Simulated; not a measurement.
Data:

```
B2AsP
1.0
    3.30654     0.00000     0.00000
    0.00000     6.61738     0.00000
    0.00000     0.00000     4.67632
As P B
2 2 4
Direct
  0.50000   0.87048   0.24813
  0.00000   0.12952   0.74813
  0.50000   0.37963   0.25229
  0.00000   0.62037   0.75229
  0.00000   0.86534   0.98726
  0.50000   0.13466   0.48726
  0.00000   0.38486   0.01232
  0.50000   0.61514   0.51232
```

No spin polarisation.

Method: Kohn–Sham DFT with the PBE functional, run with PAW and 420 eV plane waves, no spin-orbit coupling. k-mesh 10×5×7 (Γ-centred); smearing 0.05 eV (Fermi–Dirac).

### Question
Predict the band gap and electron mass.

### Answer
The band gap comes out as 1.11 eV and the electron mass is 1.2 mₑ along k, 0.22 mₑ across (off the special points).

These are small ordered cells, not random alloys; other orderings at the same x differ. Masses are band curvatures over ±0.01 Å⁻¹ around the edge. Along k means along the line from Γ to the band edge. Stability against distortions was not tested. The cell was made from BAs by this change: x(P) = 0.5, 8 atoms, Pmn2_1.
